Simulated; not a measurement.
Data:

A slab with vacuum along the third vector:

```yaml
crystal:
  lattice:
    - [2.52547, 0.00000, 0.00000]
    - [-1.26273, 2.18712, 0.00000]
    - [0.00000, 0.00000, 27.00000]
  atoms:
    - { symbol: C, position: [0.00000, 0.00000, 0.30410] }
    - { symbol: C, position: [0.33333, 0.66667, 0.31392] }
    - { symbol: C, position: [0.33333, 0.66667, 0.37646] }
    - { symbol: C, position: [0.66667, 0.33333, 0.39446] }
    - { symbol: C, position: [0.66667, 0.33333, 0.45232] }
    - { symbol: C, position: [0.00000, 0.00000, 0.47129] }
    - { symbol: C, position: [0.00000, 0.00000, 0.52871] }
    - { symbol: C, position: [0.33333, 0.66667, 0.54768] }
    - { symbol: C, position: [0.33333, 0.66667, 0.60554] }
    - { symbol: C, position: [0.66667, 0.33333, 0.62354] }
    - { symbol: C, position: [0.66667, 0.33333, 0.68608] }
    - { symbol: C, position: [0.00000, 0.00000, 0.69590] }
```

Slab: 12 atoms, 10.8 Å thick at the start; k 11x11x1, smearing 0.025 eV, dipole-corrected; single point; on the structure that PBE left under its start's symmetry; no spin (no spin-polarised run to compare, though such a face may carry moments), no spin-orbit, no U. The slab shows no gap on its mesh.

Question: What ionisation potential (bulk valence edge below the top vacuum level) does r2SCAN, at the PBE geometry run with an electronic-structure code give?

Answer: 7.02 eV

Question: Estimate the work function of the top face that r2SCAN, at the PBE geometry returns for this input.

Answer: 4.89 eV

Question: Estimate the surface energy (mean of both faces) that r2SCAN, at the PBE geometry returns for this input.

Answer: 6.14 J/m²
